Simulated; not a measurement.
# How the elastic constant C66 of AlB2-type AlB2 moves with the method

No measured value is used here.

```json
[
 {"level (code)": "LDA", "value (GPa)": "243", "cell (Å³/atom)": "8.25"},
 {"level (code)": "PBE", "value (GPa)": "(withheld)", "cell (Å³/atom)": "8.59"},
 {"level (code)": "PBE-D3(BJ)", "value (GPa)": "242", "cell (Å³/atom)": "8.32"},
 {"level (code)": "r²SCAN+rVV10", "value (GPa)": "245", "cell (Å³/atom)": "8.44"}
]
```

Problem. Complete the blanks.

Solution. 
- PBE, value (GPa): 227

PBE-D3(BJ): the dispersion coefficients are held fixed in the derivatives. Each level is taken at its own relaxed cell. Cutoffs differ between the levels. The program's density-functional and Hartree–Fock values are scalar-relativistic unless marked +SOC, with PAW data made under PBE.
